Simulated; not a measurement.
A periodic model of liquid or glassy (it is in mid-quench) alumina (Al40O60): The frame is taken from the quench, at a set temperature of 1350 K (mean kinetic temperature of the ramp that ends there 1651 K), run with the CHGNet potential and a short-range wall. O atoms were pushed apart under 1.9 Å during the dynamics, to hinder bonds among them. The volume is set by the preparation, not predicted. It is a model cell: composition and starting density were chosen by hand, and all elements were melted together. The stretch lasted under a few ps.

```yaml
crystal:
  lattice:
    - [10.29870, 0.00000, 0.00000]
    - [0.00000, 10.29870, 0.00000]
    - [0.00000, 0.00000, 10.29870]
  atoms:
    - { symbol: Al, position: [0.11439, 0.99079, 0.29507] }
    - { symbol: Al, position: [0.24864, 0.55687, 0.27725] }
    - { symbol: Al, position: [0.66203, 0.08797, 0.17625] }
    - { symbol: Al, position: [0.05127, 0.73182, 0.43879] }
    - { symbol: Al, position: [0.56429, 0.55002, 0.60042] }
    - { symbol: Al, position: [0.50897, 0.98575, 0.71103] }
    - { symbol: Al, position: [0.10297, 0.38364, 0.71566] }
    - { symbol: Al, position: [0.58476, 0.80172, 0.33306] }
    - { symbol: Al, position: [0.51707, 0.66126, 0.06579] }
    - { symbol: Al, position: [0.30092, 0.13646, 0.12628] }
    - { symbol: Al, position: [0.58774, 0.34626, 0.98638] }
    - { symbol: Al, position: [0.36022, 0.48018, 0.94795] }
    - { symbol: Al, position: [0.92215, 0.16772, 0.50493] }
    - { symbol: Al, position: [0.10892, 0.64577, 0.01201] }
    - { symbol: Al, position: [0.72919, 0.34831, 0.45752] }
    - { symbol: Al, position: [0.76015, 0.87218, 0.58684] }
    - { symbol: Al, position: [0.62259, 0.23470, 0.66787] }
    - { symbol: Al, position: [0.37514, 0.30893, 0.73539] }
    - { symbol: Al, position: [0.20126, 0.93955, 0.61352] }
    - { symbol: Al, position: [0.73077, 0.56747, 0.88208] }
    - { symbol: Al, position: [0.79008, 0.66516, 0.14308] }
    - { symbol: Al, position: [0.52068, 0.73327, 0.82923] }
    - { symbol: Al, position: [0.96277, 0.85942, 0.07737] }
    - { symbol: Al, position: [0.93245, 0.16848, 0.22869] }
    - { symbol: Al, position: [0.89116, 0.56540, 0.62260] }
    - { symbol: Al, position: [0.37886, 0.01810, 0.35284] }
    - { symbol: Al, position: [0.97286, 0.48166, 0.36538] }
    - { symbol: Al, position: [0.85676, 0.30689, 0.82194] }
    - { symbol: Al, position: [0.31548, 0.78829, 0.21811] }
    - { symbol: Al, position: [0.53316, 0.95539, 0.03758] }
    - { symbol: Al, position: [0.22040, 0.60271, 0.67975] }
    - { symbol: Al, position: [0.81947, 0.01482, 0.86258] }
    - { symbol: Al, position: [0.77628, 0.38830, 0.18650] }
    - { symbol: Al, position: [0.02901, 0.81916, 0.76272] }
    - { symbol: Al, position: [0.10160, 0.12911, 0.81673] }
    - { symbol: Al, position: [0.21580, 0.30688, 0.32315] }
    - { symbol: Al, position: [0.10899, 0.34828, 0.03004] }
    - { symbol: Al, position: [0.83219, 0.93408, 0.34477] }
    - { symbol: Al, position: [0.43201, 0.78228, 0.55173] }
    - { symbol: Al, position: [0.50144, 0.50994, 0.29441] }
    - { symbol: O, position: [0.17661, 0.17994, 0.96903] }
    - { symbol: O, position: [0.61822, 0.62423, 0.20638] }
    - { symbol: O, position: [0.20030, 0.71900, 0.33319] }
    - { symbol: O, position: [0.99374, 0.86725, 0.33935] }
    - { symbol: O, position: [0.93671, 0.90517, 0.90102] }
    - { symbol: O, position: [0.47639, 0.15307, 0.72027] }
    - { symbol: O, position: [0.75778, 0.48668, 0.53286] }
    - { symbol: O, position: [0.66640, 0.24716, 0.11820] }
    - { symbol: O, position: [0.85505, 0.52182, 0.25115] }
    - { symbol: O, position: [0.61855, 0.37708, 0.32442] }
    - { symbol: O, position: [0.40884, 0.83954, 0.36499] }
    - { symbol: O, position: [0.92705, 0.62724, 0.44416] }
    - { symbol: O, position: [0.01320, 0.27088, 0.59238] }
    - { symbol: O, position: [0.58220, 0.83568, 0.62420] }
    - { symbol: O, position: [0.47799, 0.89654, 0.85755] }
    - { symbol: O, position: [0.01312, 0.03353, 0.12906] }
    - { symbol: O, position: [0.26090, 0.45523, 0.77446] }
    - { symbol: O, position: [0.79236, 0.08689, 0.27083] }
    - { symbol: O, position: [0.20461, 0.50137, 0.05996] }
    - { symbol: O, position: [0.72773, 0.46426, 0.02414] }
    - { symbol: O, position: [0.27723, 0.98235, 0.23736] }
    - { symbol: O, position: [0.22291, 0.21422, 0.71570] }
    - { symbol: O, position: [0.52865, 0.65119, 0.45316] }
    - { symbol: O, position: [0.86065, 0.76883, 0.66941] }
    - { symbol: O, position: [0.12351, 0.68983, 0.84801] }
    - { symbol: O, position: [0.48972, 0.81508, 0.12189] }
    - { symbol: O, position: [0.12924, 0.96876, 0.76012] }
    - { symbol: O, position: [0.95530, 0.32718, 0.13310] }
    - { symbol: O, position: [0.36849, 0.94057, 0.63275] }
    - { symbol: O, position: [0.88290, 0.30355, 0.36442] }
    - { symbol: O, position: [0.55931, 0.99778, 0.27487] }
    - { symbol: O, position: [0.33494, 0.18513, 0.37013] }
    - { symbol: O, position: [0.92215, 0.14652, 0.81718] }
    - { symbol: O, position: [0.63680, 0.62757, 0.74642] }
    - { symbol: O, position: [0.71288, 0.83321, 0.42312] }
    - { symbol: O, position: [0.38666, 0.62769, 0.21603] }
    - { symbol: O, position: [0.83361, 0.49874, 0.77058] }
    - { symbol: O, position: [0.13416, 0.75378, 0.61123] }
    - { symbol: O, position: [0.41104, 0.65664, 0.90029] }
    - { symbol: O, position: [0.95675, 0.68213, 0.05982] }
    - { symbol: O, position: [0.82111, 0.82348, 0.20383] }
    - { symbol: O, position: [0.44406, 0.33762, 0.87546] }
    - { symbol: O, position: [0.87474, 0.99817, 0.51193] }
    - { symbol: O, position: [0.02363, 0.36192, 0.86273] }
    - { symbol: O, position: [0.69460, 0.00300, 0.73812] }
    - { symbol: O, position: [0.70068, 0.98303, 0.02484] }
    - { symbol: O, position: [0.70661, 0.28580, 0.86416] }
    - { symbol: O, position: [0.19700, 0.77914, 0.10722] }
    - { symbol: O, position: [0.21887, 0.29408, 0.14332] }
    - { symbol: O, position: [0.76415, 0.21357, 0.59687] }
    - { symbol: O, position: [0.19367, 0.00553, 0.45380] }
    - { symbol: O, position: [0.66648, 0.69497, 0.97682] }
    - { symbol: O, position: [0.12657, 0.46117, 0.31222] }
    - { symbol: O, position: [0.44292, 0.10060, 0.05065] }
    - { symbol: O, position: [0.35627, 0.43043, 0.34465] }
    - { symbol: O, position: [0.08301, 0.51509, 0.61331] }
    - { symbol: O, position: [0.52763, 0.37815, 0.59695] }
    - { symbol: O, position: [0.07028, 0.16987, 0.34963] }
    - { symbol: O, position: [0.48687, 0.47066, 0.06311] }
    - { symbol: O, position: [0.38288, 0.63169, 0.63097] }
```

Level of theory: PBE, scalar-relativistic without spin-orbit coupling (plane waves to 420 eV, PAW). Sampling: the zone centre alone; Fermi-Dirac width 0.1 eV; no spin polarisation.

What static pressure (without the ions' kinetic part) does the frame have on this sampling and cutoff?

21.5 kbar

List the forces that the calculation returns.


```tsv
atom	Fx	Fy	Fz
Al1	-0.87	1.07	1.59
Al2	2.23	0.94	0.01
Al3	-1.16	1.54	-1.99
Al4	3.27	3.22	-1.05
Al5	0.55	0.40	-1.06
Al6	2.04	-0.76	2.21
Al7	0.98	-4.61	-1.50
Al8	-2.87	-1.70	-2.65
Al9	-0.54	-2.72	1.37
Al10	-2.16	1.20	-1.99
Al11	1.08	-1.43	0.72
Al12	-0.88	0.75	-0.77
Al13	0.50	0.04	0.06
Al14	3.65	1.49	0.26
Al15	-0.86	-1.08	-1.73
Al16	-2.15	1.88	1.18
Al17	-2.65	0.32	3.54
Al18	-2.23	-3.15	-3.00
Al19	1.10	1.11	-2.80
Al20	-0.08	-0.12	0.05
Al21	-0.49	-1.53	1.31
Al22	4.77	3.76	-3.79
Al23	-0.34	1.86	0.86
Al24	3.70	2.69	-1.90
Al25	-0.88	1.27	-1.18
Al26	2.10	2.19	3.83
Al27	-2.84	-1.39	-0.87
Al28	3.84	1.67	-0.83
Al29	1.44	1.32	0.32
Al30	-2.37	-1.00	-3.62
Al31	-0.43	1.61	1.61
Al32	-3.47	0.78	0.25
Al33	-0.83	-1.24	-1.63
Al34	-0.73	-0.95	1.35
Al35	1.78	1.39	1.32
Al36	2.23	-1.90	-0.23
Al37	-1.78	-2.89	-0.41
Al38	0.49	-1.70	-0.03
Al39	0.54	-0.40	-1.63
Al40	1.11	-0.24	0.49
O41	-0.82	-0.99	-1.21
O42	1.76	1.42	1.58
O43	-2.27	-2.24	2.81
O44	1.93	0.29	0.84
O45	0.88	-2.38	0.84
O46	1.71	1.21	-1.46
O47	0.10	2.24	2.00
O48	0.38	0.96	-0.14
O49	-0.80	1.92	-1.68
O50	1.70	0.58	0.32
O51	1.40	0.46	3.10
O52	0.89	-0.84	2.02
O53	0.58	1.97	2.16
O54	-0.92	0.38	0.03
O55	1.08	0.24	1.72
O56	-0.22	-1.68	1.96
O57	0.34	0.54	0.07
O58	2.18	-0.63	2.10
O59	-0.81	1.41	-2.44
O60	1.11	0.58	-0.24
O61	-2.54	-0.35	-6.12
O62	-0.32	1.83	0.03
O63	0.89	-0.94	-0.48
O64	3.23	-1.84	0.99
O65	-0.54	-0.18	-1.75
O66	-1.34	1.89	0.59
O67	-1.32	-0.97	-0.47
O68	-0.75	-1.78	-0.66
O69	-1.13	-2.40	-2.12
O70	-2.12	0.77	1.61
O71	-0.84	-0.23	0.77
O72	0.84	-0.51	-1.51
O73	0.08	-0.79	0.38
O74	-2.18	-1.05	-0.42
O75	2.68	1.17	1.14
O76	0.42	0.49	-1.41
O77	2.16	-1.42	0.19
O78	-0.22	2.17	-1.12
O79	-3.90	-5.19	4.70
O80	-2.30	0.09	0.10
O81	-0.56	0.17	-2.33
O82	1.67	1.81	3.43
O83	-0.41	0.35	-0.22
O84	-0.19	0.61	1.38
O85	1.38	0.12	-0.11
O86	0.41	1.78	0.08
O87	-4.32	-0.92	-1.48
O88	-3.45	-0.95	-3.70
O89	2.64	-1.71	4.95
O90	0.66	1.60	-3.48
O91	0.24	-2.82	2.13
O92	0.40	0.94	-0.48
O93	-3.01	-1.99	1.52
O94	1.23	-0.45	0.35
O95	-1.24	0.86	0.04
O96	-1.36	1.03	-0.03
O97	0.01	-0.85	1.99
O98	-1.41	-0.87	-1.59
O99	-0.15	0.43	0.39
O100	-0.34	0.99	0.67
```
(forces in eV/Å)
